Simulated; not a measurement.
```xyz
16
Lattice="-2.9402 5.0961 -0.0005 -3.1542 -5.2198 0.1734 2.8797 -0.0355 5.7666" Properties=species:S:1:pos:R:3 pbc="T T T"
Mo    -1.4574    -2.5391     0.2369
Mo    -1.9118    -2.8055     3.0111
Mo    -2.9275     0.0089     0.2367
Mo    -3.3819    -0.2574     3.0108
Mo    -0.0297    -0.0176     0.0166
Mo    -0.0009     0.0001     2.8325
Mo    -1.4998     2.5304     0.0163
Mo    -1.4710     2.5481     2.8323
N     -2.8476     3.4513     1.3523
P     -0.2083    -1.8179     4.3976
N     -1.3776     0.9033     1.3526
P     -1.6784     0.7302     4.3974
N     -4.5742     0.7520     1.5893
N      1.3503     0.7800     4.4114
N     -3.1041    -1.7961     1.5895
N     -0.1198     3.3280     4.4111
```

All values below come from PBE (plane waves to 420 eV, PAW). No spin–orbit coupling; the runs are not spin-polarised. Its k-point mesh 7×7×6, Fermi–Dirac width 0.05 eV.

Question: The cell above is the relaxed one. Read off it the composition and order of this alloy, and work out its volume per atom and bond lengths.

Answer: A 16-atom cell of Mo(P,N) started in the WC type structure, site fractions P 0.250, N 0.750, short-range order 0.00 in the first shell of the mixed sites (0 is random, a negative value favours unlike neighbours), space group P1 at the end.
- volume per atom = 11.48 Å³
- Mo–N bonds = 2.203 Å on average, from 2.109 to 2.273 (34)
- Mo–P bonds = 2.406 Å on average, from 2.388 to 2.411 (12)
- check of the structure type = not passed: over a tenth of the atoms count other neighbours than the ideal type within 1.2 times their shortest bond (scaled by covalent radii), so no mixing enthalpy is given
